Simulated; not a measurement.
# BSi2As (model structure, started from the BC2N type, R3m, No. 160, 4 atoms in the cell): band gap by level of theory

No measured value is used here.

```tsv
level (code)	value (eV)
LDA	0.00
PBE+SOC	0.00
PBEsol+SOC	0.00
r²SCAN+SOC	0.00
HSE06	0.25 (indirect)
```

Computed values are for a static lattice. Levels without +SOC have no spin–orbit coupling; where heavier elements are present it shifts gaps, mostly down, and can invert bands. A gap of zero means that the bands touch or overlap; how far they overlap is not shown.  HSE06: PBE has no gap here, and a hybrid on a coarse mesh can open a false one. Values are at the PBEsol cell. Cutoffs and k meshes differ between the levels. The program's density-functional and Hartree–Fock values are scalar-relativistic unless marked +SOC, with PAW data made under PBE.

A model structure was made by putting elements into a prototype or built by hand; it is no filed structure, need not be a known phase, and can be a saddle point held by its symmetry.

The program is an electronic-structure code.
